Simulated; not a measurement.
```
CELL_PARAMETERS angstrom
     25.00000     0.00000     0.00000
      0.00000    22.50000     0.00000
      0.00000     0.00000     3.97516
ATOMIC_POSITIONS crystal
  Si 0.26867 0.47094 0.00000
  Si 0.26867 0.52906 0.50000
  Si 0.34585 0.35080 0.50000
  Si 0.34528 0.40951 0.00000
  Si 0.34528 0.59049 0.50000
  Si 0.34585 0.64920 0.00000
  Si 0.42269 0.29020 0.50000
  Si 0.42259 0.47035 0.00000
  Si 0.42259 0.52965 0.50000
  Si 0.42269 0.70980 0.00000
  Si 0.50000 0.35027 0.50000
  Si 0.50000 0.40961 0.00000
  Si 0.50000 0.59039 0.50000
  Si 0.50000 0.64973 0.00000
  Si 0.57731 0.29020 0.50000
  Si 0.57741 0.47035 0.00000
  Si 0.57741 0.52965 0.50000
  Si 0.57731 0.70980 0.00000
  Si 0.65415 0.35080 0.50000
  Si 0.65472 0.40951 0.00000
  Si 0.65472 0.59049 0.50000
  Si 0.65415 0.64920 0.00000
  Si 0.73133 0.47094 0.00000
  Si 0.73133 0.52906 0.50000
  H  0.22006 0.43150 0.00000
  H  0.22006 0.56850 0.50000
  H  0.29642 0.31263 0.50000
  H  0.29642 0.68737 0.00000
  H  0.42307 0.24941 0.79313
  H  0.42307 0.24941 0.20687
  H  0.42307 0.75059 0.70687
  H  0.42307 0.75059 0.29313
  H  0.57693 0.24941 0.20687
  H  0.57693 0.24941 0.79313
  H  0.57693 0.75059 0.70687
  H  0.57693 0.75059 0.29313
  H  0.70358 0.31263 0.50000
  H  0.70358 0.68737 0.00000
  H  0.77994 0.43150 0.00000
  H  0.77994 0.56850 0.50000
```

Levels: PBE (plane waves to 420 eV, PAW); r2SCAN (plane waves to 500 eV, PAW); HSE06. Unmarked values and the geometry are of the first. Mesh 1×1×8. No spin polarisation. One-dimensional cell, images about 11 Å apart. A model structure. Only distortions within the start's symmetry and period were free. HSE06 ran on a 1×1×5 mesh and at PBE's edge points. Buckling under compression is shut out by symmetry and the short period.

Q: Say what this body is, and give its properties.

A: H-capped Si nanowire along [110], 24 atoms a period besides the caps. An idealised model, cut from the bulk lattice.
| Item | Result |
|---|---|
| largest distance between nuclei across the axis | 14.33 Å |
| energy over the bulk Si and H2 molecule | +94 meV per atom other than the caps |
| PBE gap | 1.43 eV, direct at Γ |
| electron mass along the axis (PBE) | 0.13 mₑ |
| hole mass along the axis (PBE) | 0.15 mₑ |
| valence and conduction edges under the vacuum level (PBE) | 5.29 and 3.86 eV |
| r2SCAN gap at this geometry | 1.64 eV |
| HSE06 gap at this geometry | 2.08 eV |
| axial stiffness dF/dε | 205 nN |
